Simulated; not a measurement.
# Se interstitial in zinc-blende CdSe

Computed with PBE, PAW (plane waves to 420 eV). The supercell holds 64 host sites (2×2×2 repeats of a cell of 8 atoms), with a 2×2×2 shifted k-point sampling for the final energies. Site at the start: void with 4Se nearest. Energies of charged states are corrected for periodic images (point charge plus alignment at distant sites). Dielectric constants: PBE linear response of the host. Host gap at this level: 0.49 eV. A cell of this size leaves errors of a few tenths of an eV. PBE underestimates the host's gap, which shifts levels and can delocalise carriers. Spin–orbit coupling is left out. Each state is the lowest found from its start.

Formation energies E_f are given with the Fermi level at the valence-band maximum. Chemical conditions: Cd-rich (Δμ(Se) = -1.27 eV; only phases computed here count, gases as isolated molecules at 0 K); Se-rich (Δμ(Se) = 0.00 eV; only phases computed here count, gases as isolated molecules at 0 K). Reference phases: Se: trigonal Se.

The name describes the start; the neighbours show where the atoms ended.

Charges with a result: +1, 0, −1, −2. Others weren't obtained, and one of them could lie lower, also by skipping a charge.

```csv
charge,moment (μB),largest move off a lattice site (Å),neighbours of the last Se atom of the defect at the end (Å),image correction with alignment (eV),"E_f, Cd-rich (eV)","E_f, Se-rich (eV)",above the lowest spin state (eV)
+1,1.0,1.23,"Se 2.35, Cd 2.67, Cd 2.92, Cd 3.25, Se 3.30",0.28,2.64,1.38,0.00
0,not spin-polarised,1.29,"Se 2.41, Cd 2.62, Cd 2.71, Cd 3.25, Se 3.35",0.00,2.79,1.52,0.00
−1†,quenched,1.30,"Se 2.42, Cd 2.62, Cd 2.72, Cd 3.19, Se 3.34",-0.08,–,–,0.00
−2†,not spin-polarised,0.52,"Cd 2.80, Cd 2.83, Cd 2.84, Cd 2.86, Cd 2.87, Cd 2.91",0.19,–,–,0.00
−2†,0.0,0.54,"Cd 2.80, Cd 2.83, Cd 2.84, Cd 2.86, Cd 2.88, Cd 2.92",0.19,–,–,0.00
```

† Not settled in this cell, so no level is given: charge −1: a level filled in part, carriers not clearly localised, level within 0.1 eV of a band edge or past it; charge −2: a level filled in part, level within 0.1 eV of a band edge or past it.

Starting moments that weren't kept: charge −1 began with 1 μB and ended with 0.0; charge −2 began with 2 μB and ended with 0.0.

Not the lowest form: the same atoms on another site or from another start ended lower, by 0.46 eV at charge −2. The levels below are those of this configuration alone.

Transition levels above the valence-band maximum: ε(+1/0) = 0.14 eV.

Flagged in the runs: a strain field that reaches the edge of the cell.
